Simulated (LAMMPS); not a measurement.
Symmetric tilt boundaries about [001] in Si (diamond structure) at 0 K, each the lowest of many starting structures.

All values are model results, not measurements: classical force field (static), pair style meam, file AlSiMgCuFe.meam; code LAMMPS.

```tsv
rotation (°)	energy	Σ	excess volume	plane
14.3	1.12 J/m²	65	0.27 Å	(810)
22.6	1.16 J/m²	13	0.29 Å	(510)
28.1	1.12 J/m²	17	0.29 Å	(410)
31.9	1.10 J/m²	53	0.30 Å	(720)
36.9	0.831 J/m²	5	0.35 Å	(310)
53.1	0.872 J/m²	5	0.24 Å	(210)
67.4	0.979 J/m²	13	0.20 Å	(320)
73.7	0.931 J/m²	25	0.17 Å	(430)
79.6	0.787 J/m²	61	0.14 Å	(650)
```

Caution (rows 14.3; 28.1; 31.9; 36.9): the lowest energy was reached by under three starts, so a lower structure may have been missed.
